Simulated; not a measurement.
## hcp Re (1 1 0) on rock-salt PbTe (0 0 1) (film strained to the substrate, started from cuts of the bulks and a machine-learned relaxation; slabs Pb4Te4 and Re14)

A periodic stack without vacuum, hcp Re (1 1 0) on rock-salt PbTe (0 0 1) (film strained to the substrate, started from cuts of the bulks and a machine-learned relaxation; slabs Pb4Te4 and Re14): substrate slab Pb4Te4, film Re14, surface cells [[1, 0], [1, 1]] and [[0, 1], [-1, 0]], film strained by -3.4 and +3.7 %, outermost planes PbTe/PbTe and Re/Re as cut, with the PbTe slab at its 1:1 formula.

The start was prepared with a machine-learned potential, and the result is one local minimum, with the in-plane cell held and forces under 0.04 eV/Å; here the PbTe slab has left its rock-salt stacking, its two inner layers having drawn together and each outer layer having slid sideways against them.

The numbers are results of PBE (plane waves to 420 eV, PAW), not measurements. Spin–orbit coupling is left out; the runs are not spin-polarised. Its k-point mesh 7×7×1, Fermi–Dirac width 0.05 eV.

- interface area = 21.6 Å²
- period = 23.33 Å
- heights between the nearest atoms of the two slabs at the two interfaces = 2.15 and 2.15 Å
- Pb–Re contacts across the interfaces within 1.22 times the sum of covalent radii = 8, mean 3.25 Å
- Re–Te contacts across the interfaces within 1.22 times the sum of covalent radii = 4, mean 2.79 Å

```
CELL_PARAMETERS angstrom
      4.64343    -0.00269    -0.17117
     -0.00220     4.64466    -0.13277
     -0.86629    -1.05959    23.41645
ATOMIC_POSITIONS crystal
  Pb 0.90744 0.09062 0.20459
  Pb 0.36967 0.31671 0.03526
  Pb 0.16792 0.11580 0.49781
  Pb 0.45677 0.63534 0.32687
  Te 0.40985 0.58532 0.19531
  Te 0.85497 0.86103 0.04576
  Te 0.64417 0.65252 0.48707
  Te 0.96471 0.13759 0.33620
  Re 0.48356 0.47823 0.59039
  Re 0.75184 0.99820 0.58990
  Re 0.97672 0.50401 0.64661
  Re 0.29823 0.99646 0.64614
  Re 0.49173 0.52502 0.70827
  Re 0.83074 0.02675 0.70726
  Re 0.01001 0.54966 0.76649
  Re 0.35304 0.04202 0.76643
  Re 0.53497 0.56844 0.82472
  Re 0.87451 0.07008 0.82562
  Re 0.06618 0.59352 0.88636
  Re 0.38819 0.08591 0.88685
  Re 0.61461 0.60914 0.94254
  Re 0.88350 0.12925 0.94300
```
